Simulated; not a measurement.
An input (r2SCAN (plane waves to 500 eV, PAW, scalar-relativistic without spin-orbit coupling), earlier PAW set):

Input:
```yaml
crystal:
  lattice:
    - [0, 2.8363348445, 2.8363348445]
    - [2.8363348445, 0, 2.8363348445]
    - [2.8363348445, 2.8363348445, 0]
  atoms:
    - { symbol: Ge, position: [0.5, 0.5, 0.5] }
    - { symbol: Ge, position: [0.75, 0.75, 0.75] }
basis: { ecutwfc: 500, ecutrho_ratio: 4, xc_grid: 4, fft_grid_basis: typed }
kpoints: { mp_grid: { grid: [10, 10, 10] } }
hamiltonian:
  xc: r2scan
  dispersion: none
  pseudopotentials: { paw: { folder: ./paw }, kind: paw }
scf: { occupations: { method: fermi_dirac, width: 0.05 }, convergence: { dr2_threshold: 0.0000000002 } }
output: { forces: true, stress: true }
checkpoint: { write: state.ck, write_every: 1000 }
```

**Question.** Which symmetry and how many k-points will the program report, and about how many plane waves at Γ?

**Answer.** Space group Fd-3m (ITA 227) with 48 operations, k-points 47 of 1000, and 1139 plane waves at Γ.

Whether these cells are dynamically stable was not tested. The cell was made from Si by this change: Si → Ge.
